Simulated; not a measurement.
Zinc-blende ZnS under load (space group R3m), r2SCAN with spin-orbit coupling, rigid bands. Condition of this run: biaxial stress in (111) of 2 GPa (compression positive) (the target of the relaxation). Band gap 2.80 eV, N_c = 2.43e18 cm⁻³ and N_v = 2.81e19 cm⁻³ at 300 K, direction-averaged conductivity masses of 0.210 mₑ (electrons) and 0.753 mₑ (holes). Take k_BT = 0.02585 eV.

Problem. What thermal injection velocity √(2k_BT/πm) limits a ballistic channel?

Solution. 1.17e7 cm/s for electrons and 6.20e6 cm/s for holes, a ratio of √(m_h/m_e) = 1.89, for dilute carriers and direction-averaged masses. Under this load holes are much lighter in the (111) plane than along [111], so their velocity in a real channel depends on its direction.

Problem. Find the intrinsic carrier density and the intrinsic Fermi level.

Solution. n_i = √(N_c N_v) exp(−E_g/2k_BT) = 8.26e18 × exp(−54.15) = 2.5e-5 cm⁻³. The level lies (k_BT/2) ln(N_v/N_c) = 32 meV from mid-gap (positive towards the conduction band). Each 0.1 eV added to the gap lowers n_i by a factor of 6.9.

Rigid bands with the computed gap; masses take one relaxation time for all states. Geometry: cell and atoms relaxed with PBEsol.
